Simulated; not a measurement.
Worked example: relaxation of the atoms of LaRu₂ (cubic Laves phase, Fd-3m, lowered to R3m by moving one La atom; 6 atoms in the cell, lattice held fixed).

Level of theory: LDA (PW92), default PAW files made with PBE (plane waves).

The change in words: one atom moved by 0.15 angstrom; relax: default → atoms; relax.f_tol: default → 0.001 eV/Å. Reference geometry:
```yaml
crystal:
  lattice:
    - [0.00000, 3.85176, 3.85176]
    - [3.85176, 0.00000, 3.85176]
    - [3.85176, 3.85176, 0.00000]
  atoms:
    - { symbol: La, position: [0.25000, 0.25000, 0.25000] }
    - { symbol: La, position: [0.00000, 0.00000, 0.00000] }
    - { symbol: Ru, position: [0.62500, 0.62500, 0.12500] }
    - { symbol: Ru, position: [0.62500, 0.12500, 0.62500] }
    - { symbol: Ru, position: [0.62500, 0.62500, 0.62500] }
    - { symbol: Ru, position: [0.12500, 0.62500, 0.62500] }
```

Reference input (self-consistent single point, DFT, LDA (PW92), plane waves, default PAW files made with PBE): basis.ecutwfc = 30.9 Ry; kpoints.mp_grid.grid = 8 8 8; hamiltonian.xc = lda; hamiltonian.pseudopotentials = {kind: paw} (the program's default PAW files); scf.occupations.method = gaussian; scf.occupations.width = 0.0073 Ry. This run's input differs from it in these lines:

```diff
@@ -6,3 +6,3 @@
   atoms:
-    - { symbol: La, position: [0.25000000, 0.25000000, 0.25000000] }
+    - { symbol: La, position: [0.26124200, 0.26124200, 0.26124200] }
     - { symbol: La, position: [0.00000000, 0.00000000, 0.00000000] }
@@ -25,2 +25,4 @@
     width: 0.0073 Ry
+relax:
+  f_tol: 0.001
 output:
```

Output (repeated stretches shortened):

```
   [... SCF lines of the steps left out ...]
relax step   1: F+E_penalty+E_count = -35185.57476478 eV  Δ(F+E_penalty+E_count) = +0.000e0 eV  max|allowed force component| = 4.345e-1 eV/Å  Δτ_max = 0.0000 Å  (7 SCF iters, dr2 threshold 1.00e-7 eV, accepted)
relax step   2: F+E_penalty+E_count = -35185.61438370 eV  Δ(F+E_penalty+E_count) = -3.962e-2 eV  max|allowed force component| = 2.343e-1 eV/Å  Δτ_max = 0.1900 Å  (6 SCF iters, dr2 threshold 1.18e-5 eV, accepted)
   [... lines left out ...]
relax step   8: F+E_penalty+E_count = -35185.67017509 eV  Δ(F+E_penalty+E_count) = -3.897e-4 eV  max|allowed force component| = 1.045e-3 eV/Å  Δτ_max = 0.0091 Å  (6 SCF iters, dr2 threshold 3.92e-8 eV, accepted)
relax step   9: F+E_penalty+E_count = -35185.67017510 eV  Δ(F+E_penalty+E_count) = -4.358e-9 eV  max|allowed force component| = 1.075e-3 eV/Å  Δτ_max = 0.0000 Å  (7 SCF iters, accepted)
relax step  10: F+E_penalty+E_count = -35185.67017561 eV  Δ(F+E_penalty+E_count) = -5.103e-7 eV  max|allowed force component| = 2.416e-4 eV/Å  Δτ_max = 0.0003 Å  (6 SCF iters, accepted)
the relaxation is at rest under the 6 symmetry operations that the run kept from its start: a minimum is not shown …
Free energy (F): -35185.670176 eV
Internal energy: -35185.633157 eV  (E = F + TS)
E sigma→0 (E₀):  -35185.651666 eV
Entropy (-TS):   -0.037019 eV (-6.170 meV/atom)
Fermi energy:    17.626234 eV
--- Forces (eV/Å), atoms counted from 1 ---
  atom   1  La    -0.00024170    -0.00024170    -0.00024170
  atom   2  La     0.00000524     0.00000524     0.00000524
  atom   3  Ru     0.00012361     0.00012361     0.00003775
  atom   4  Ru     0.00012361     0.00003775     0.00012361
  atom   5  Ru    -0.00004890    -0.00004890    -0.00004890
   [... lines left out ...]
    - { symbol: Ru, position: [0.636119973063062, 0.636119973063062, 0.113158913966804] }
    - { symbol: Ru, position: [0.636119973063062, 0.113158913966804, 0.636119973063062] }
    - { symbol: Ru, position: [0.6127198742694522, 0.6127198742694522, 0.6127198742694522] }
    - { symbol: Ru, position: [0.113158913966804, 0.636119973063062, 0.636119973063062] }
```

The run converged.  The full log also holds: “iter 3 did not close the SCF: its close was put off for the readings that it lacked (scf_convergence_deferred on its scf_iter line)”. The full log also holds: “iter 4 did not close the SCF: its close was put off for the readings that it lacked (scf_convergence_deferred on its scf_iter line)”.

Summary of the result:
Free energy E − TS (on the zero of these files): -35185.6702 eV
Fermi level (on the code's own zero): 17.63 eV
Pressure: -8.20 GPa
Relaxation steps: 10

The starting cell comes from a database of computed structures (which also holds hypothetical and non-ambient phases and stackings), without a prior relaxation at this level. Its lattice was rescaled by up to half a per cent. For this run, on top of that: one atom moved by 0.15 angstrom. Spin polarisation is off. The relaxation keeps the symmetry of its start, so its end need not be a minimum. The program's pressure includes its estimate of the finite-basis (Pulay) stress.

Cost on one core of a shared machine: roughly 6 min.

Keys are those of the program.
